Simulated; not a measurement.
Band offsets of YN less CaO at a (001) junction, both in the rock salt type on the lattice of CaO, plain interfaces, from a 6/6 superlattice relaxed at PBE. Every level ran on that geometry; hybrids on coarser meshes.

Levels used, each named beside its values: PBE (plane waves to 420 eV, PAW); r2SCAN (plane waves to 500 eV, PAW); HSE06 (plane waves to 420 eV, PAW). Geometries and values that name no level are of the first. Scalar-relativistic, without spin–orbit coupling; PBE gaps are too small against experiment. Its k-point mesh 9×9×1, Fermi–Dirac width 0.01 eV. HSE06 ran on meshes of its own (6×6×4, 5×5×1); its edges and gaps are taken over the mesh and over extra points off it, mostly where PBE has its edges.

```csv
level,valence offset (eV),conduction offset (eV),alignment
PBE,+2.05,-1.49,type I
r2SCAN,+2.21,-1.50,type I
"HSE06 edges, PBE line-up",[?],[?],[?]
HSE06,[?],[?],–
```

Fill in the missing entries.


- HSE06 edges, PBE line-up, valence offset (eV): +2.48
- HSE06 edges, PBE line-up, conduction offset (eV): -1.81
- HSE06 edges, PBE line-up, alignment: type I
- HSE06, valence offset (eV): +2.50
- HSE06, conduction offset (eV): -1.79

Against the last row, PBE's valence offset differs by -0.45 eV and its conduction offset by +0.30 eV (PBE less that row).
